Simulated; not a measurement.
**How the cohesive energy of NbAl3 (I4/mmm, No. 139; cell taken from a computed entry) moves with the method**

No measured value is used here.

| level (code) | value (eV/atom) | cell (Å³/atom) |
|---|---|---|
| LDA | 5.56 | 15.30 |
| PBE | [?] | 16.01 |
| PBEsol | 5.21 | 15.66 |
| PBE-D3(BJ) | 5.20 | 15.43 |
| r²SCAN | [?] | 15.76 |
| r²SCAN+rVV10 | 4.98 | 15.68 |

Task: Some entries are withheld; supply them.

Result: 
- PBE, value (eV/atom): 4.75
- r²SCAN, value (eV/atom): 4.78

Free atoms are spin-polarised, in the lowest state found; at levels without +SOC their spin–orbit coupling is left out.  LDA, PBE, PBEsol, PBE-D3(BJ), r²SCAN, r²SCAN+rVV10: the relaxation could not lower the start's symmetry, so the cell can be a saddle point above a distorted one. PBEsol: the free atom's electronic state is in doubt. Each level is taken at its own relaxed cell. Cutoffs differ between the levels. The program's density-functional and Hartree–Fock values are scalar-relativistic unless marked +SOC, with PAW data made under PBE.
